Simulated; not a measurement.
Step 2 of the relaxation of Pb on the Ge site in germanium, charge 0: positions (Å) and forces (eV/Å). The numbers are results of PBE, PAW (plane waves to 420 eV), not measurements. Γ-point k-points, no spin polarisation. The relaxation began from host sites, with small random moves.

```
216
Lattice="17.2800 0.0000 0.0000 0.0000 17.2800 0.0000 0.0000 0.0000 17.2800" Properties=species:S:1:pos:R:3:forces:R:3 pbc="T T T"
Pb     0.0162    -0.0017    -0.0068   -0.0180    0.0313   -0.0012
Ge    -0.0062     2.9176     2.9207    0.0036    0.0248    0.0318
Ge     1.5477     1.5659     1.5674   -0.0736   -0.1410   -0.1724
Ge     1.4496     4.3379     4.3363   -0.0801    0.0479    0.0645
Ge     2.9068    -0.0021     2.9151    0.0460    0.0290    0.0091
Ge     2.9117     2.9129    -0.0018   -0.0014    0.0032    0.0256
Ge     4.3305     1.4477     4.3352    0.0574   -0.0631    0.0545
Ge     4.3312     4.3352     1.4461    0.0574    0.0713   -0.0575
Ge     0.0020    -0.0034     5.7645   -0.0003    0.0043    0.0067
Ge    -0.0008     2.8784     8.6413    0.0031    0.0088   -0.0127
Ge     1.4386     1.4392     7.2030   -0.0084    0.0110   -0.0079
Ge     1.4380     4.3218    10.0752   -0.0076   -0.0010    0.0075
Ge     2.8832     0.0027     8.6403    0.0031   -0.0110    0.0059
Ge     2.8824     2.8817     5.7677   -0.0015   -0.0059   -0.0041
Ge     4.3181     1.4418    10.0824    0.0017    0.0015   -0.0014
Ge     4.3228     4.3215     7.2014   -0.0075    0.0056    0.0111
Ge    -0.0027    -0.0021    11.5170    0.0039    0.0078    0.0030
Ge     0.0047     2.9176    14.3633   -0.0076   -0.0002    0.0054
Ge     1.4377     1.4396    12.9535   -0.0331   -0.0188   -0.0027
Ge     1.4420     4.3297    15.8362   -0.0379   -0.0122    0.0365
Ge     2.9127     0.0008    14.3650    0.0035   -0.0328   -0.0065
Ge     2.8783     2.8835    11.5190    0.0102   -0.0069   -0.0124
Ge     4.3196     1.4382    15.8395    0.0152    0.0074    0.0104
Ge     4.3152     4.3226    12.9588    0.0120    0.0000   -0.0001
Ge     0.0022     5.7620     0.0024   -0.0018    0.0052   -0.0046
Ge     0.0001     8.6408     2.8789    0.0086   -0.0027    0.0113
Ge     1.4411     7.2022     1.4404   -0.0178    0.0040    0.0071
Ge     1.4371    10.0784     4.3239   -0.0083   -0.0063   -0.0129
Ge     2.8839     5.7662     2.8828    0.0081    0.0061   -0.0050
Ge     2.8797     8.6421     0.0002    0.0127   -0.0025   -0.0031
Ge     4.3217     7.2028     4.3248   -0.0011    0.0171   -0.0064
Ge     4.3191    10.0784     1.4410    0.0102    0.0056   -0.0023
Ge    -0.0002     5.7642     5.7664    0.0506    0.0295    0.0279
Ge    -0.0023     8.6369     8.6392    0.0227    0.0086   -0.0017
Ge     1.4415     7.2024     7.2011   -0.0497    0.0064    0.0210
Ge     1.4399    10.0755    10.0756   -0.0499   -0.0026   -0.0104
Ge     2.8839     5.7594     8.6391    0.0020    0.0196    0.0002
Ge     2.8826     8.6427     5.7632    0.0087   -0.0106    0.0036
Ge     4.3190     7.2002    10.0822   -0.0050   -0.0028   -0.0057
Ge     4.3201    10.0839     7.2019   -0.0001   -0.0083   -0.0124
Ge     0.0019     5.7644    11.5117   -0.0273    0.0312   -0.0200
Ge     0.0022     8.6385    14.3984    0.0057   -0.0017    0.0088
Ge     1.4393     7.2002    12.9577   -0.0189   -0.0012   -0.0027
Ge     1.4395    10.0809    15.8371   -0.0077   -0.0088    0.0018
Ge     2.8846     5.7662    14.3993    0.0078    0.0047   -0.0036
Ge     2.8801     8.6401    11.5205    0.0177    0.0026   -0.0103
Ge     4.3210     7.2038    15.8427   -0.0145    0.0033   -0.0006
Ge     4.3199    10.0786    12.9600    0.0074   -0.0239   -0.0084
Ge     0.0028    11.5190    -0.0018   -0.0151   -0.0140   -0.0024
Ge     0.0052    14.3627     2.9124    0.0107   -0.0236    0.0385
Ge     1.4423    12.9508     1.4412   -0.0336    0.0022   -0.0071
Ge     1.4410    15.8356     4.3272   -0.0464    0.0148    0.0024
Ge     2.8832    11.5153     2.8859    0.0013   -0.0053   -0.0107
Ge     2.9095    14.3670     0.0044    0.0349   -0.0145   -0.0403
Ge     4.3176    12.9603     4.3216    0.0003   -0.0054    0.0058
Ge     4.3195    15.8413     1.4417    0.0043    0.0234   -0.0215
Ge    -0.0004    11.5108     5.7680   -0.0298   -0.0197    0.0226
Ge     0.0006    14.4001     8.6390    0.0078   -0.0090    0.0072
Ge     1.4359    12.9565     7.2013    0.0006   -0.0009    0.0115
Ge     1.4380    15.8432    10.0762   -0.0072   -0.0056   -0.0030
Ge     2.8830    11.5210     8.6423   -0.0133   -0.0086   -0.0016
Ge     2.8814    14.3955     5.7660    0.0144    0.0053    0.0039
Ge     4.3176    12.9607    10.0822    0.0126    0.0014   -0.0214
Ge     4.3198    15.8407     7.2020    0.0046   -0.0028    0.0017
Ge    -0.0002    11.5112    11.5146    0.0518   -0.0279   -0.0360
Ge    -0.0125    14.3582    14.3583    0.0282   -0.0180   -0.0167
Ge     1.4477    12.9433    12.9418   -0.0788   -0.0589   -0.0488
Ge     1.5510    15.7088    15.7086   -0.0870    0.1500    0.1357
Ge     2.8852    11.5158    14.3986   -0.0178    0.0054   -0.0031
Ge     2.8791    14.4023    11.5146    0.0082   -0.0029    0.0028
Ge     4.3315    12.9473    15.8327    0.0614   -0.0522    0.0730
Ge     4.3335    15.8337    12.9441    0.0501    0.0637   -0.0664
Ge     5.7613    -0.0005    -0.0013    0.0052    0.0004    0.0173
Ge     5.7614     2.8832     2.8811    0.0129   -0.0151    0.0060
Ge     7.1967     1.4429     1.4400    0.0020   -0.0097   -0.0064
Ge     7.2002     4.3215     4.3198    0.0135   -0.0070    0.0065
Ge     8.6385    -0.0015     2.8784    0.0001    0.0111    0.0080
Ge     8.6381     2.8830    -0.0012    0.0029   -0.0070    0.0030
Ge    10.0768     1.4374     4.3196   -0.0077    0.0201   -0.0070
Ge    10.0789     4.3197     1.4386   -0.0095    0.0081    0.0000
Ge     5.7662    -0.0024     5.7642    0.0217    0.0395    0.0294
Ge     5.7593     2.8810     8.6429    0.0257   -0.0018   -0.0023
Ge     7.1979     1.4411     7.2035    0.0062   -0.0187    0.0023
Ge     7.1995     4.3224    10.0802   -0.0090   -0.0015   -0.0082
Ge     8.6387     0.0009     8.6409    0.0148   -0.0046   -0.0094
Ge     8.6404     2.8790     5.7609   -0.0135   -0.0099   -0.0074
Ge    10.0762     1.4406    10.0769   -0.0087   -0.0050   -0.0083
Ge    10.0759     4.3200     7.1983    0.0123    0.0047    0.0130
Ge     5.7671     0.0021    11.5145    0.0208   -0.0354   -0.0193
Ge     5.7598     2.8832    14.3958    0.0028   -0.0197    0.0199
Ge     7.1998     1.4419    12.9570   -0.0055    0.0031    0.0077
Ge     7.1965     4.3238    15.8390   -0.0024   -0.0022   -0.0046
Ge     8.6411     0.0015    14.3985   -0.0007   -0.0070    0.0033
Ge     8.6414     2.8824    11.5182    0.0097   -0.0153   -0.0004
Ge    10.0763     1.4429    15.8398    0.0001   -0.0006    0.0028
Ge    10.0782     4.3196    12.9597   -0.0195    0.0141    0.0005
Ge     5.7649     5.7671    -0.0002    0.0369    0.0149    0.0415
Ge     5.7633     8.6396     2.8815    0.0067   -0.0029    0.0066
Ge     7.2022     7.2009     1.4426   -0.0007    0.0202   -0.0333
Ge     7.2027    10.0793     4.3214   -0.0128    0.0096   -0.0125
Ge     8.6423     5.7597     2.8807    0.0074   -0.0031   -0.0001
Ge     8.6425     8.6405     0.0036   -0.0023   -0.0027   -0.0154
Ge    10.0772     7.2018     4.3204    0.0062   -0.0103   -0.0037
Ge    10.0787    10.0811     1.4401   -0.0215   -0.0212   -0.0085
Ge     5.7637     5.7585     5.7599   -0.0028    0.0053    0.0045
Ge     5.7598     8.6381     8.6389    0.0037    0.0082    0.0128
Ge     7.1981     7.1990     7.2018    0.0064    0.0040   -0.0018
Ge     7.1983    10.0789    10.0778   -0.0091   -0.0054    0.0024
Ge     8.6430     5.7619     8.6416   -0.0033   -0.0104   -0.0042
Ge     8.6413     8.6376     5.7627   -0.0016    0.0066    0.0029
Ge    10.0792     7.1999    10.0835   -0.0087    0.0142   -0.0120
Ge    10.0780    10.0791     7.2011   -0.0022    0.0022    0.0020
Ge     5.7624     5.7599    11.5203    0.0019    0.0087    0.0017
Ge     5.7619     8.6387    14.4013    0.0093    0.0153   -0.0082
Ge     7.1986     7.2011    12.9609    0.0023   -0.0087   -0.0058
Ge     7.2023    10.0774    15.8385    0.0062   -0.0047    0.0337
Ge     8.6426     5.7610    14.4003   -0.0010   -0.0003   -0.0011
Ge     8.6405     8.6409    11.5203   -0.0003   -0.0054    0.0006
Ge    10.0771     7.2016    15.8425   -0.0161    0.0223    0.0147
Ge    10.0798    10.0799    12.9587   -0.0034    0.0017    0.0048
Ge     5.7652    11.5134    -0.0004    0.0278   -0.0256   -0.0302
Ge     5.7597    14.3970     2.8827    0.0158    0.0124   -0.0112
Ge     7.1976    12.9585     1.4391   -0.0034    0.0066   -0.0042
Ge     7.2000    15.8391     4.3210   -0.0159   -0.0003   -0.0068
Ge     8.6430    11.5213     2.8800   -0.0041   -0.0098    0.0038
Ge     8.6380    14.4009    -0.0020    0.0047   -0.0181    0.0016
Ge    10.0796    12.9595     4.3205   -0.0178   -0.0023    0.0171
Ge    10.0747    15.8390     1.4396    0.0028   -0.0082    0.0055
Ge     5.7625    11.5189     5.7584    0.0030   -0.0061    0.0101
Ge     5.7619    14.4002     8.6438    0.0019   -0.0019   -0.0007
Ge     7.1951    12.9591     7.2009    0.0092    0.0062   -0.0016
Ge     7.2027    15.8414    10.0807    0.0003    0.0143   -0.0180
Ge     8.6395    11.5183     8.6392   -0.0015    0.0049   -0.0038
Ge     8.6394    14.3974     5.7610    0.0145   -0.0039    0.0054
Ge    10.0755    12.9585    10.0793    0.0115    0.0069    0.0016
Ge    10.0737    15.8405     7.2016   -0.0168    0.0273    0.0063
Ge     5.7592    11.5177    11.5191    0.0120    0.0042   -0.0028
Ge     5.7632    14.3977    14.3959    0.0121    0.0021    0.0144
Ge     7.1983    12.9598    12.9552    0.0142   -0.0105    0.0001
Ge     7.1967    15.8409    15.8372    0.0076    0.0024   -0.0057
Ge     8.6398    11.5196    14.3962    0.0023   -0.0066    0.0040
Ge     8.6437    14.4009    11.5210   -0.0099   -0.0085   -0.0034
Ge    10.0761    12.9588    15.8384    0.0015    0.0041    0.0093
Ge    10.0808    15.8390    12.9625   -0.0091    0.0117   -0.0054
Ge    11.5153    -0.0017     0.0006    0.0118    0.0125   -0.0037
Ge    11.5201     2.8778     2.8776    0.0021   -0.0137    0.0143
Ge    12.9585     1.4344     1.4402   -0.0309   -0.0026   -0.0119
Ge    12.9561     4.3196     4.3182   -0.0006   -0.0100    0.0032
Ge    14.3760    -0.0003     2.9137   -0.0152   -0.0210    0.0072
Ge    14.3670     2.9178     0.0093   -0.0084    0.0070   -0.0262
Ge    15.8361     1.4406     4.3324    0.0360   -0.0141   -0.0145
Ge    15.8348     4.3314     1.4471    0.0393   -0.0088   -0.0335
Ge    11.5138     0.0030     5.7658   -0.0104   -0.0465    0.0289
Ge    11.5214     2.8811     8.6388   -0.0189   -0.0027    0.0095
Ge    12.9577     1.4402     7.2019   -0.0035   -0.0045   -0.0037
Ge    12.9570     4.3232    10.0769   -0.0126   -0.0029   -0.0060
Ge    14.3992    -0.0011     8.6425   -0.0027    0.0092   -0.0040
Ge    14.3978     2.8832     5.7634   -0.0126   -0.0051    0.0071
Ge    15.8362     1.4423    10.0804   -0.0057   -0.0103    0.0002
Ge    15.8375     4.3206     7.2017    0.0085    0.0105    0.0031
Ge    11.5139    -0.0003    11.5167   -0.0062    0.0299   -0.0189
Ge    11.5197     2.8824    14.4004   -0.0064   -0.0085    0.0077
Ge    12.9452     1.4467    12.9486   -0.0584   -0.0569   -0.0605
Ge    12.9470     4.3384    15.8326   -0.0731    0.0505    0.0653
Ge    14.3742     0.0035    14.3765   -0.0304    0.0196   -0.0305
Ge    14.3970     2.8827    11.5172   -0.0025   -0.0140   -0.0133
Ge    15.7248     1.5696    15.7300    0.1257   -0.1471    0.1037
Ge    15.8299     4.3362    12.9415    0.0632    0.0610   -0.0470
Ge    11.5170     5.7655     0.0030   -0.0170    0.0180   -0.0406
Ge    11.5197     8.6420     2.8823    0.0014   -0.0053   -0.0117
Ge    12.9575     7.2023     1.4411   -0.0022    0.0090    0.0056
Ge    12.9591    10.0773     4.3220   -0.0158    0.0050    0.0087
Ge    14.3984     5.7645     2.8867   -0.0108    0.0194   -0.0061
Ge    14.3994     8.6415    -0.0005    0.0031    0.0003    0.0120
Ge    15.8401     7.2022     4.3230    0.0059   -0.0018   -0.0026
Ge    15.8386    10.0822     1.4393   -0.0048   -0.0078   -0.0033
Ge    11.5177     5.7579     5.7577    0.0007    0.0141    0.0148
Ge    11.5198     8.6407     8.6428    0.0057   -0.0084   -0.0041
Ge    12.9535     7.1995     7.1992   -0.0075   -0.0037   -0.0015
Ge    12.9581    10.0812    10.0815   -0.0011    0.0007   -0.0084
Ge    14.3980     5.7618     8.6382    0.0070   -0.0047    0.0022
Ge    14.3988     8.6360     5.7613    0.0003    0.0157    0.0056
Ge    15.8340     7.2012    10.0780    0.0304    0.0199   -0.0103
Ge    15.8320    10.0769     7.2029    0.0342   -0.0153    0.0178
Ge    11.5203     5.7576    11.5210    0.0134    0.0035    0.0064
Ge    11.5205     8.6376    14.3998   -0.0081   -0.0058    0.0008
Ge    12.9582     7.1978    12.9607   -0.0145    0.0237   -0.0108
Ge    12.9566    10.0790    15.8384   -0.0062    0.0013    0.0027
Ge    14.4048     5.7647    14.4003   -0.0029    0.0057   -0.0010
Ge    14.3982     8.6392    11.5207    0.0042   -0.0112   -0.0026
Ge    15.8399     7.2032    15.8421    0.0071    0.0010    0.0019
Ge    15.8394    10.0757    12.9591    0.0034    0.0067   -0.0123
Ge    11.5155    11.5149    -0.0018   -0.0097   -0.0071    0.0194
Ge    11.5186    14.3994     2.8807   -0.0009    0.0115   -0.0028
Ge    12.9458    12.9484     1.4437   -0.0552   -0.0538   -0.0485
Ge    12.9447    15.8368     4.3353   -0.0660    0.0416    0.0461
Ge    14.3988    11.5174     2.8818    0.0020   -0.0097   -0.0093
Ge    14.3745    14.3740    -0.0011   -0.0299   -0.0313    0.0318
Ge    15.8312    12.9431     4.3372    0.0492   -0.0368    0.0449
Ge    15.7364    15.7259     1.5559    0.0609    0.1212   -0.1191
Ge    11.5217    11.5190     5.7620    0.0027   -0.0031   -0.0124
Ge    11.5161    14.4011     8.6401    0.0066   -0.0070    0.0023
Ge    12.9552    12.9619     7.2020   -0.0018   -0.0037    0.0110
Ge    12.9551    15.8403    10.0802   -0.0128    0.0023   -0.0050
Ge    14.3988    11.5216     8.6409   -0.0019   -0.0068   -0.0036
Ge    14.3994    14.4004     5.7637   -0.0014   -0.0104    0.0084
Ge    15.8412    12.9583    10.0783    0.0004   -0.0018    0.0037
Ge    15.8365    15.8396     7.2031    0.0018    0.0060   -0.0035
Ge    11.5205    11.5198    11.5188   -0.0135   -0.0062   -0.0048
Ge    11.5234    14.3959    14.3994   -0.0018    0.0057    0.0079
Ge    12.9596    12.9585    12.9566   -0.0032   -0.0028    0.0139
Ge    12.9552    15.8421    15.8413   -0.0114    0.0137    0.0100
Ge    14.3995    11.5140    14.3951   -0.0178   -0.0015    0.0079
Ge    14.3978    14.3954    11.5143   -0.0017    0.0124   -0.0010
Ge    15.8309    12.9515    15.8392    0.0469    0.0059    0.0173
Ge    15.8289    15.8405    12.9530    0.0444    0.0190    0.0012
```

The cell's energy here lies 0.031 eV above the relaxed end, reached after 13 steps.
